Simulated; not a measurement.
A structure of Ni 3C slid on a slip plane (started ferromagnetic) off equilibrium:

```
CELL_PARAMETERS angstrom
      2.48948     0.00000     0.00000
     -1.24474     2.15596     0.00000
      0.00000     0.71865    18.29389
ATOMIC_POSITIONS crystal
  Ni 0.00000 0.00000 0.00000
  Ni 0.31481 0.62963 0.11111
  Ni 0.62963 0.25926 0.22222
  Ni 0.94444 0.88889 0.33333
  Ni 0.25926 0.51852 0.44444
  Ni 0.57407 0.14815 0.55556
  Ni 0.88889 0.77778 0.66667
  Ni 0.20370 0.40741 0.77778
  Ni 0.51852 0.03704 0.88889
```
Starting moments (μB, in the order of the record's atoms Ni Ni Ni Ni Ni Ni Ni Ni Ni): 0.7 0.7 0.7 0.7 0.7 0.7 0.7 0.7 0.7.

Calculation: PBE (plane waves to 420 eV, PAW). Spin–orbit coupling is left out. Its k-point mesh 27×27×5, Fermi–Dirac width 0.1 eV.

Question: What forces act on the atoms (eV/Å, in the order given)?

Answer: 
```tsv
atom	Fx	Fy	Fz
Ni1	0.000	-0.033	0.325
Ni2	0.000	-0.008	0.019
Ni3	0.000	-0.007	-0.004
Ni4	0.000	-0.001	0.000
Ni5	0.000	0.000	0.000
Ni6	0.000	0.001	0.000
Ni7	0.000	0.007	0.004
Ni8	0.000	0.008	-0.019
Ni9	0.000	0.033	-0.325
```
